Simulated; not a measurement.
The slab is Si(111) 1x1 surface, 6 top atoms, 3 bilayers, bottom bilayer H-capped and fixed, every top atom capped by H; cell 11.5 x 6.6 Å; one H replaced by OH; about 7 Å thick over the host's atoms, 18 atoms held. Calculation: PBE-D3(BJ) (plane waves to 420 eV, PAW). k mesh 1 x 2 x 1. The slab states were run without spin polarisation. No Hubbard U. A thicker slab, a larger cell or a denser mesh can move such energies by a tenth of an eV or more. Energies are static: no zero-point or thermal part. Each state was relaxed from one prepared geometry.

One TiCl4 a cell is brought to Si(111):H with one OH. Relaxed result near the molecule:

```csv
atom,x (Å),y (Å),z (Å)
H(15),1.930,3.383,11.007
H(30),3.807,-0.109,11.002
H(45),7.690,-0.103,11.006
H(46),9.569,3.380,11.008
O(47),5.720,3.640,11.177
H(48),5.670,4.597,11.390
Ti(a0),5.736,2.980,13.397
Cl(a1),5.692,5.224,13.559
Cl(a2),3.859,1.937,12.881
Cl(a3),5.760,2.567,15.549
Cl(a4),7.617,1.963,12.845
```

Q: What is the adsorption energy against the free TiCl4 and the slab before, and how much of it is dispersion?

A: -0.55 eV (negative: bound); the D3 term gives -0.63 eV of it. Bonds to the surface: O(47)-Ti(a0) 2.32 Å.
